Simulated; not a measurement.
Consider a (110) superlattice of 11 layers of NaI and 5 of KCl (both in the rock salt type), in-plane lattice that of KCl; the cell holds Na11I11K5Cl5.

The numbers are results of PBE (plane waves to 420 eV, PAW), not measurements. No spin–orbit coupling; PBE gaps are too small against experiment; with elements this heavy it can move edges by tenths of an eV. Its k-point mesh 5×4×1, Fermi–Dirac width 0.01 eV.

**Question.** Predict its period and gap.

**Answer.** 
* **period**: 37.23 Å
* **in-plane lattice vector**: 4.511 Å
* **strain of bulk NaI held on this lattice, in plane and along the normal**: -2.30 %, then +1.85 %
* **PBE gap of the superlattice over the mesh and listed points off it**: 3.43 eV
* **band offsets**: not given, since the middle of a layer isn't like its bulk (the averaged potential bends, or planes rumple or pair)
